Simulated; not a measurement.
**Convergence study of the k-point mesh at a smearing width of 0.02 eV for Re (P-3m1, 2 atoms in the cell)**

```
CELL_PARAMETERS angstrom
      1.37310    -2.37828     0.00000
      1.37310     2.37828     0.00000
      0.00000     0.00000     4.43770
ATOMIC_POSITIONS crystal
  Re 0.33333 0.66667 0.26127
  Re 0.66667 0.33333 0.75000
```

Method: PBE (plane waves, PAW).

Base settings: basis.ecutwfc = 420 eV; kpoints.mp_grid.grid = 14 14 8; hamiltonian.xc = pbe; hamiltonian.pseudopotentials = {kind: paw} (the program's default PAW files); scf.occupations.method = gaussian; scf.occupations.width = 0.1 eV.

In this ladder: scf.occupations.width = 0.02 eV.

Only quantities that move along the ladder and can be compared are tabulated.

The count of work is k-points × plane waves × bands × iterations; it is no time. 

The starting cell has typed, rounded lattice constants, without a prior relaxation at this level. Its lattice was rescaled by up to half a per cent. One atom was moved a little off its site on purpose. Spin polarisation is off. In the base run, with a pressure of about 13 GPa the cell is away from its equilibrium volume at this level. The program's pressure includes its estimate of the finite-basis (Pulay) stress.

| kpoints.mp_grid.grid | free energy less the last step's (meV/atom) | pressure (GPa) | largest difference of a force vector from the last step's (eV/Å) | count of work / last |
|---|---|---|---|---|
| 5 5 3 | -19.53 | 10.12 | 0.274 | 0.0066 |
| 6 6 3 | -6.35 | 12.71 | 0.164 | 0.0094 |
| 7 7 4 | -3.52 | 12.24 | 0.474 | 0.015 |
| 8 8 5 | 0.00 | 12.45 | 0.168 | 0.022 |
| 10 10 6 | 1.54 | 12.28 | 0.022 | 0.040 |
| 12 12 7 | 0.12 | 12.69 | 0.004 | 0.062 |
| 15 15 8 | 0.23 | 12.74 | 0.007 | 0.11 |
| 18 18 10 | 0.83 | 12.62 | 0.018 | 0.18 |
| 22 22 12 | -0.24 | 12.54 | 0.029 | 0.31 |
| 27 27 15 | 0.05 | 12.55 | 0.003 | 0.57 |
| 33 33 18 | 0.00 | 12.53 | 0.000 | 1.0 |

Coarsest kpoints.mp_grid.grid that holds the free energy within 2 meV/atom of the last step, with all finer ones: 8 8 5, at 0.022 of the last step's count of work; the step before is off by 3.5 meV/atom.

Coarsest kpoints.mp_grid.grid that holds the forces within 0.02 eV/Å of the last step, with all finer ones: 27 27 15; the step before is off by 0.029 eV/Å.

Coarsest kpoints.mp_grid.grid that holds the pressure within 0.2 GPa of the last step, with all finer ones: 18 18 10, at 0.18 of the last step's count of work; the step before is off by 0.21 GPa.

Keys are those of the program.
